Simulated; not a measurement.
SnS2 on HfS2 (HfS2 octahedral (1T); SnS2 octahedral (1T); facing atoms over hollows or bridges; layers strained to one cell), space group P3m1.

```
CELL_PARAMETERS angstrom
      3.61773     0.00000     0.00000
     -1.80887     3.13305     0.00000
      0.00000     0.00000    26.96000
ATOMIC_POSITIONS crystal
  S  0.66667 0.33333 0.33722
  Hf 0.00000 0.00000 0.39119
  S  0.33333 0.66667 0.44509
  S  0.66667 0.33333 0.55217
  Sn 0.00000 0.00000 0.60769
  S  0.33333 0.66667 0.66331
```

The numbers are results of PBE+D3(BJ) (plane waves to 420 eV, PAW), not measurements. Scalar-relativistic, without spin–orbit coupling. Its k-point mesh 9×9×1, Fermi–Dirac width 0.01 eV. A dipole correction is on.

Question: List the levels next to the gap at Γ of this cell's own (folded) zone, from the top of the valence band (the table ends after a fixed count of bands, which can cut a degenerate set).

Answer: 
```json
[
 {"band": "v4", "E − E_v (eV)": "-0.357"},
 {"band": "v3", "E − E_v (eV)": "-0.357"},
 {"band": "v2", "E − E_v (eV)": "0.000"},
 {"band": "v1", "E − E_v (eV)": "0.000"},
 {"band": "c1", "E − E_v (eV)": "2.070"},
 {"band": "c2", "E − E_v (eV)": "2.070"},
 {"band": "c3", "E − E_v (eV)": "2.346"},
 {"band": "c4", "E − E_v (eV)": "2.879"}
]
```
